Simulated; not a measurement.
Consider a (110) superlattice of 3 layers of CdSe and 7 of HgS (both in the zinc blende type), in-plane lattice that of InP; the cell holds Cd3Se3Hg7S7 (CdSe and HgS held in this type, which need not be the stable form).

Calculation: PBE (plane waves to 420 eV, PAW). No spin–orbit coupling; with elements this heavy it can move edges by tenths of an eV. Its k-point mesh 7×5×2, Fermi–Dirac width 0.01 eV.

Question: Predict its period and gap.

Answer: The period is 21.73 Å and the in-plane lattice vector is 4.215 Å. The strain of bulk CdSe held on this lattice, in plane and along the normal comes out as -3.80 and -3.88 %, then +3.92 %, the strain of bulk HgS held on this lattice, in plane and along the normal is -0.52 and -0.60 %, then +0.56 % and the PBE gap of the superlattice over the mesh and listed points off it comes out as under 0.05 eV, a closing that PBE's small gaps can cause.
